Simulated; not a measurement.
**Worked example: self-consistent single point of RbH (Fm-3m, 2 atoms in the cell) in the unnamed code**

Method of the run: PBEsol, PAW files made with PBE (plane waves; the unnamed code).

The input file:

Unnamed-code input:
```yaml
crystal:
  lattice:
    - [0.00000000, 3.00408000, 3.00408000]
    - [3.00408000, 0.00000000, 3.00408000]
    - [3.00408000, 3.00408000, 0.00000000]
  atoms:
    - { symbol: Rb, position: [0.50000000, 0.50000000, 0.50000000] }
    - { symbol: H, position: [0.00000000, 0.00000000, 0.00000000] }
kpoints:
  mp_grid: { grid: [5, 5, 5] }
hamiltonian:
  xc: pbesol
  pseudopotentials: { paw: { folder: ./paw }, kind: paw }
scf:
  occupations: { method: fixed }
output:
  forces: true
  eigenvalues: true
  stress: true
```

Output, abridged:

```
WARN basis.ecutwfc = 420 eV, the default
WARN dft: RAYON_NUM_THREADS=1 ignored (pool sized by the plan → 1); use --threads N
Pseudopotentials: kind: paw
Pseudopotential: Rb, paw, valence charge 9
Pseudopotential: H, paw, valence charge 1
Crystal: 2 atoms, lattice volume = 54.221 Å³
Basis set: ecut = 420 eV, 1067 PW (Γ), exchange–correlation on 60×60×60 points (8 copies of the dense FFT grid, shifted against one another)
Bands: 9, of which v1, the nominal top of the filled ones, is band 5 counted from 1 (4 counted from 0)
Symmetry: 48 space group operations
Space group: Fm-3m (ITA 225), of the structure as read, at distance tolerance 3.8e-5 Å
k-points: 10 of 125
PAW frozen core: Rb, regenerated for the run's functional, and the local potential with it
Initial density: superposition of atomic densities (chi_scale 0.1, normalization cell, long waves kept (reshape's long-wave potential 0.00 eV rms))
Initial wavefunctions: pseudopotential atomic-orbital guess
Eigensolver: davidson
Functional: x = pbesol(κ = 0.804, μ = 0.12345679012345678), c = pbesol(β = 0.046)
SCF iter   1: F=—  HF=-3233.396882 eV  |F-HF|=—  |Δ(HF+E_count)|=         —  Δρ=3.68e-2  dr2=1.22e0  ethr=3.10e-3  ⟨swp⟩=5.4  Hψ=567  notcnv=0  defer=17
all-band conjugate gradients solve this SCF's bands
preconditioner: auto → none
SCF iter   2: F=—  HF=-3232.975530 eV  |F-HF|=—  |Δ(HF+E_count)|=   4.21e-1  Δρ=6.25e-3  dr2=3.71e-2  ethr=3.10e-3  ⟨swp⟩=2.7  Hψ=215  notcnv=0  defer=17
SCF iter   3: F=—  HF=-3232.982183 eV  |F-HF|=—  |Δ(HF+E_count)|=   6.65e-3  Δρ=3.11e-3  dr2=4.21e-3  ethr=3.71e-4  ⟨swp⟩=2.0  Hψ=195  notcnv=0  defer=17
SCF iter   4: F=—  HF=-3232.986241 eV  |F-HF|=—  |Δ(HF+E_count)|=   4.06e-3  Δρ=2.99e-4  dr2=5.42e-5  ethr=4.21e-5  ⟨swp⟩=2.1  Hψ=124  notcnv=0  defer=17
SCF iter   5: F=—  HF=-3232.986326 eV  |F-HF|=—  |Δ(HF+E_count)|=   8.56e-5  Δρ=5.21e-5  dr2=1.12e-6  ethr=5.42e-7  ⟨swp⟩=2.3  Hψ=154  notcnv=0  defer=17
SCF iter   6: F=-3232.986328 eV  HF=-3232.986328 eV  |F-HF|=4.15e-8  |Δ(HF+E_count)|=   1.45e-6  Δρ=1.14e-5  dr2=7.40e-8  ethr=1.00e-9  ⟨swp⟩=9.8  Hψ=623  notcnv=0
SCF 1 converged in 6 iterations: F = -3232.986328 eV  dr2 = 7.40e-8
SCF converged after 6 iterations
Free energy (F): -3232.986328 eV
Harris-Foulkes:  -3232.986328 eV  (|F-HF|=4.15e-8)
Internal energy: -3232.986328 eV  (E = F + TS)
E sigma→0 (E₀):  -3232.986328 eV
Fermi energy:    2.031134 eV
--- Per-component energies (eV) ---
  E_band       = -92.396439
  E_kinetic    = 193.236064
  E_local      = -579.755609  (includes V_loc(G=0)·N_el)
  E_nonlocal   = 189.648535
  E_hartree    = 143.031995
  E_xc         = -131.250334
  E_vxc        = -139.622600  (∫ρ·V_xc dr)
  E_paw        = -2573.987515  (= ΣΔE_a)
  E_vpaw       = -41.961321  (= ΣTr[D̂ρ^β])
  E_aug_tail   = -0.000847  (compensation charges beyond the density's cutoff)
  E_ewald      = -474.032288
  E_core_change = 0.123671  (= ΣΔE_core)
  E_smearing   = -0.000000  (= −TS)
  E_closure    = -0.000000  (closes the sum)
  Σ components = -3232.986328   (vs F -3232.986328, Δ=0.00e0)
--- Forces (eV/Å), atoms counted from 1 ---
  atom   1  Rb    -0.00000000    -0.00000000    -0.00000000
  atom   2  H     -0.00000000     0.00000000    -0.00000000
  max |Σ_I F_I| component: 1.01e-30 eV/Å
--- Stress (GPa, compression-positive) ---
       -0.470899      -0.000000      -0.000000
        0.000000      -0.470899      -0.000000
        0.000000      -0.000000      -0.470899
  P = ⅓ Tr σ = -0.4709 GPa (-4.709 kbar)
  The stress holds the Pulay correction. Without it, at fixed plane waves, as pw.x and ABINIT print it: P = -0.4941 GPa
--- Band table (eV; the first three rows and the last of 10) ---
  k-point 0: bands = ["-23.8940", "-7.7855", "-7.7855", "-7.7855", "0.2702", "8.9409", "8.9822", "8.9822", "8.9822"]
  k-point 1: bands = ["-23.8799", "-7.9800", "-7.8059", "-7.8059", "0.8282", "7.2621", "9.0029", "9.0566", "9.0566"]
  k-point 2: bands = ["-23.8570", "-8.2675", "-7.8385", "-7.8385", "1.9515", "5.3042", "8.4781", "8.4781", "9.7750"]
  k-point 9: bands = ["-23.8432", "-8.1638", "-8.0369", "-7.9323", "1.8064", "6.6282", "6.9365", "8.8752", "11.2424"]
```

The run converged in 6 iterations.

The starting cell comes from a database of computed structures (which also holds hypothetical and non-ambient phases and stackings), without a prior relaxation at this level. The unnamed code's pressure includes its estimate of the finite-basis (Pulay) stress. Another mesh or the band path of this cell gives a smaller gap, so this value is not converged in the mesh.
